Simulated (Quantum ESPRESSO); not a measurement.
**Input and output of a self-consistent single point for a sheet of SnS2 (3 atoms in the cell) (Quantum ESPRESSO)**

Level of theory: PBE, GBRV 1.5 ultrasoft (PBE) pseudopotentials (plane waves; Quantum ESPRESSO).

Input as run:

```fortran
&control
  calculation = 'scf'
  prefix = 'SnS2'
  outdir = './work'
  pseudo_dir = './'
  tprnfor = .true.
  tstress = .true.
/
&system
  ibrav = 0
  nat = 3
  ntyp = 2
  ecutwfc = 40
  ecutrho = 200
  occupations = 'smearing'
  smearing = 'fermi-dirac'
  degauss = 0.0099958
/
&electrons
  conv_thr = 1.0e-11
  mixing_beta = 0.2
/
ATOMIC_SPECIES
Sn   118.7100  sn_pbe_v1.4.uspp.F.UPF
S     32.0600  s_pbe_v1.4.uspp.F.UPF
ATOMIC_POSITIONS crystal
Sn    0.0079780000    0.0130690000    0.5010340000
S     0.3362950000    0.6648360000    0.5865810000
S     0.6557270000    0.3220950000    0.4123850000
K_POINTS automatic
9 9 1  0 0 0
CELL_PARAMETERS angstrom
   3.6114230000     0.0000000000     0.0000000000
  -1.8057120000     3.1275840000     0.0000000000
   0.0000000000     0.0000000000    16.9362990000
```

Output (repeated stretches shortened):

```
     G-vector sticks info
     --------------------
     sticks:   dense  smooth     PW     G-vecs:    dense   smooth      PW
     Sum         649     511    151                61849    44067    7277

     bravais-lattice index     =            0
     lattice parameter (alat)  =       6.8246  a.u.
     unit-cell volume          =    1290.9293 (a.u.)^3
     number of atoms/cell      =            3
     number of atomic types    =            2
     number of electrons       =        26.00
     number of Kohn-Sham states=           17
     kinetic-energy cutoff     =      40.0000  Ry
     charge density cutoff     =     200.0000  Ry
     scf convergence threshold =      1.0E-11
     mixing beta               =       0.2000
     number of iterations used =            8  plain     mixing
     Exchange-correlation=  SLA  PW   PBX  PBC
                           (   1   4   3   4   0   0   0)

     crystal axes: (cart. coord. in units of alat)
               a(1) = (   1.000000   0.000000   0.000000 )
               a(2) = (  -0.500000   0.866025   0.000000 )
               a(3) = (   0.000000   0.000000   4.689647 )

     reciprocal axes: (cart. coord. in units 2 pi/alat)
               b(1) = (  1.000000  0.577350 -0.000000 )
               b(2) = (  0.000000  1.154701  0.000000 )
               b(3) = (  0.000000 -0.000000  0.213236 )

     ./sn_pbe_v1.4.uspp.F.UPF
     Pseudo is Ultrasoft + core correction, Zval = 14.0
     Using radial grid of  891 points,  6 beta functions with:
     Q(r) pseudized with  8 coefficients,  rinner =    1.350   1.350   1.350
                                                       1.350   1.350

     ./s_pbe_v1.4.uspp.F.UPF
     Pseudo is Ultrasoft + core correction, Zval =  6.0
     Using radial grid of  907 points,  6 beta functions with:
     Q(r) pseudized with  8 coefficients,  rinner =    1.300   1.300   1.300
                                                       1.300   1.300

     atomic species   valence    mass     pseudopotential
     Sn               14.00   118.71000     Sn( 1.00)
     S                 6.00    32.06000     S ( 1.00)

     No symmetry found

   Cartesian axes

     site n.     atom                  positions (alat units)
         1        Sn     tau(   1) = (   0.0014435   0.0113181   2.3496726  )
         2        S      tau(   2) = (   0.0038769   0.5757649   2.7508578  )
         3        S      tau(   3) = (   0.4946795   0.2789424   1.9339401  )

     number of k points=    41  Fermi-Dirac smearing, width (Ry)=  0.0100
                       cart. coord. in units 2pi/alat
        k(    1) = (   0.0000000   0.0000000   0.0000000), wk =   0.0246914
        k(    2) = (   0.0000000   0.1283001   0.0000000), wk =   0.0493827
        k(    3) = (   0.0000000   0.2566001   0.0000000), wk =   0.0493827
   [... 38 lines left out ...]

     Dense  grid:    61849 G-vectors     FFT dimensions: (  32,  32, 150)

     Smooth grid:    44067 G-vectors     FFT dimensions: (  27,  27, 135)

     Initial potential from superposition of free atoms

     starting charge      24.9999, renormalised to      26.0000

     negative rho (up, down):  1.462E-04 0.000E+00

     Self-consistent Calculation

     iteration #  1     ecut=    40.00 Ry     beta= 0.20
     Davidson diagonalization with overlap
     ethr =  1.00E-02,  avg # of iterations =  3.0

     negative rho (up, down):  5.199E-05 0.000E+00

     total energy              =    -207.54290460 Ry
     estimated scf accuracy    <       0.52301618 Ry

     iteration #  2     ecut=    40.00 Ry     beta= 0.20
     Davidson diagonalization with overlap
     ethr =  2.01E-03,  avg # of iterations =  1.6

     negative rho (up, down):  3.370E-05 0.000E+00

     total energy              =    -207.48641105 Ry
     estimated scf accuracy    <       0.18561591 Ry

     iteration #  3     ecut=    40.00 Ry     beta= 0.20
     Davidson diagonalization with overlap
     ethr =  7.14E-04,  avg # of iterations =  2.1

     negative rho (up, down):  4.828E-05 0.000E+00

     total energy              =    -207.50612944 Ry
     estimated scf accuracy    <       0.02763431 Ry

   [... 13 blocks of this kind left out ...]

     iteration # 17     ecut=    40.00 Ry     beta= 0.20
     Davidson diagonalization with overlap
     ethr =  1.28E-12,  avg # of iterations =  2.0

     negative rho (up, down):  3.282E-05 0.000E+00

     total energy              =    -207.51198443 Ry
     estimated scf accuracy    <          2.4E-11 Ry

     iteration # 18     ecut=    40.00 Ry     beta= 0.20
     Davidson diagonalization with overlap
     ethr =  1.00E-13,  avg # of iterations =  3.6

     negative rho (up, down):  3.586E-05 0.000E+00

     End of self-consistent calculation

          k = 0.0000 0.0000 0.0000 (  5429 PWs)   bands (ev):

   -22.8893 -22.8867 -22.8357 -22.8084 -22.8072 -15.7766 -13.9075  -7.0652
    -3.0456  -2.6255  -2.5459  -2.1364  -2.0287   0.5850   1.9114   3.4465
     3.5765

          k = 0.0000 0.1283 0.0000 (  5460 PWs)   bands (ev):

   -22.8971 -22.8783 -22.8296 -22.8144 -22.8072 -15.6335 -13.8009  -7.0851
    -3.5261  -2.9797  -2.9311  -2.6033  -2.0585   1.0122   2.5249   3.3129
     3.8496

   [... 39 blocks of this kind left out ...]

     the Fermi energy is    -1.1356 ev

!    total energy              =    -207.51198443 Ry
     estimated scf accuracy    <          4.5E-12 Ry
     smearing contrib. (-TS)   =      -0.00009111 Ry
     internal energy E=F+TS    =    -207.51189332 Ry

     The total energy is F=E-TS. E is the sum of the following terms:
     one-electron contribution =    -718.01155989 Ry
     hartree contribution      =     366.01184370 Ry
     xc contribution           =     -60.01482559 Ry
     ewald contribution        =     204.50264847 Ry

     convergence has been achieved in  18 iterations

     negative rho (up, down):  3.586E-05 0.000E+00

     Forces acting on atoms (cartesian axes, Ry/au):

     atom    1 type  1   force =    -0.00271780   -0.01634527   -0.01993836
     atom    2 type  2   force =    -0.00185981    0.00703632    0.02642091
     atom    3 type  2   force =     0.00457761    0.00930894   -0.00648255

     Total force =     0.039658     Total SCF correction =     0.000006

     negative rho (up, down):  3.586E-05 0.000E+00
          total   stress  (Ry/bohr**3)                   (kbar)     P=       15.75
   0.00012378   0.00000221  -0.00001398           18.21        0.33       -2.06
   0.00000221   0.00012804  -0.00000547            0.33       18.84       -0.81
  -0.00001398  -0.00000547   0.00006939           -2.06       -0.81       10.21

   JOB DONE.
```

The run converged in 18 iterations.

The starting cell was generated: these elements placed on a structure prototype, without a prior relaxation; it need not be a known phase or ordering of this composition. Its atoms were displaced at random.

Cost on one core of a shared machine: roughly 90 s.
